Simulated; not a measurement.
System: MoPt₂ (Immm, No. 71). Method: PBE-D3(BJ) (plane waves, PAW).

Run with plane-wave cutoff 520 eV, no spin polarisation, scalar-relativistic PAW data made under PBE.

Computed at the level's own relaxed cell.

### Question
Give the computed volume per atom.

### Answer

* **volume per atom**: 14.94 Å³/atom

Note: the relaxation could not lower the start's symmetry, so the cell can be a saddle point above a distorted one; the bulk modulus comes from volumes at which shape and atoms were relaxed.

Spin–orbit coupling is not included.

Static lattice: no zero-point or thermal effects.
